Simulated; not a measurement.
Base system: Bi2Te3 in the Bi2Te3 type structure (space group R-3m, No. 166; a = 4.3945 Å, c = 31.3843 Å (hexagonal axes)).

Levels (PAW): r2SCAN+rVV10 (500 eV, no spin-orbit coupling); HSE06 (420 eV, no spin-orbit coupling).

Its gap is 0.68 eV with r2SCAN+rVV10 and 0.83 eV with HSE06.

The change: Sb takes the place of Bi on all its sites; the structure is relaxed again.

With r2SCAN+rVV10 the gap becomes 0.27 eV.

Q: If the HSE06 correction stayed the same, what would the HSE06 gap be, and what does the HSE06 run give?

A: A rigid correction of +0.15 eV gives 0.42 eV. The HSE06 run gives 0.41 eV, so the two effects roughly add.

Single points use the geometry relaxed with r2SCAN+rVV10. With Bi, Sb and Te present, leaving out spin-orbit coupling can change the band edges. Stability against distortions was not tested. A zero or small gap of Sb2Te3 can be the functional's error rather than a property of the material.
